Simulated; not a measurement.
Input:

Host crystal: monolayer 1H MoS2, with a band gap (PBE, scalar-relativistic without spin-orbit coupling).

End structure of H on monolayer 1H MoS2, one in a 3x3 cell, started at the site 'top S':

```
CELL_PARAMETERS angstrom
      9.55396     0.00000     0.00000
     -4.77698     8.27397     0.00000
      0.00000     0.00000    22.50000
ATOMIC_POSITIONS crystal
  Mo 0.11079 0.22302 0.50038
  Mo 0.11051 0.55550 0.50013
  Mo 0.11080 0.88826 0.50038
  Mo 0.44556 0.22302 0.50038
  Mo 0.44444 0.55556 0.50000
  Mo 0.44444 0.88938 0.50001
  Mo 0.77833 0.22332 0.50013
  Mo 0.77833 0.55550 0.50013
  Mo 0.77827 0.88938 0.50001
  S  0.22238 0.11143 0.56744
  S  0.22303 0.44664 0.56981
  S  0.22303 0.77688 0.56981
  S  0.55695 0.11080 0.56981
  S  0.55694 0.44664 0.56981
  S  0.55571 0.77809 0.56920
  S  0.88719 0.11080 0.56981
  S  0.88905 0.44477 0.56955
  S  0.88719 0.77688 0.56981
  S  0.22238 0.11144 0.43063
  S  0.22172 0.44425 0.43063
  S  0.22174 0.77797 0.43064
  S  0.55586 0.11209 0.43064
  S  0.55586 0.44425 0.43063
  S  0.55572 0.77811 0.43067
  S  0.88957 0.11209 0.43064
  S  0.88905 0.44477 0.43067
  S  0.88957 0.77797 0.43064
  H  0.22231 0.11129 0.62963
```

Slab: 28 atoms; k 2x2x1, smearing 0.01 eV, dipole-corrected; single point; on the structure that PBE left under its start's symmetry; spin-polarised, ending with about 1.0 μB a cell; orders that need a larger cell were not tried, no spin-orbit, no U, no dispersion correction. The program's check for a lower electronic state was not made. It is one chosen start, not shown to be the lowest state of the adsorbate.

A negative adsorption energy means that the adsorbate is more stable on the surface than in its reference.

Q: What is the computed change of the step from the bottom to the top vacuum level, against the clean slab (HSE06, at the PBE geometry and the start's symmetry)?

A: -0.45 eV

Q: What adsorption energy against ½ H2(g) at the same level does HSE06, at the PBE geometry and the start's symmetry give?

A: 1.99 eV
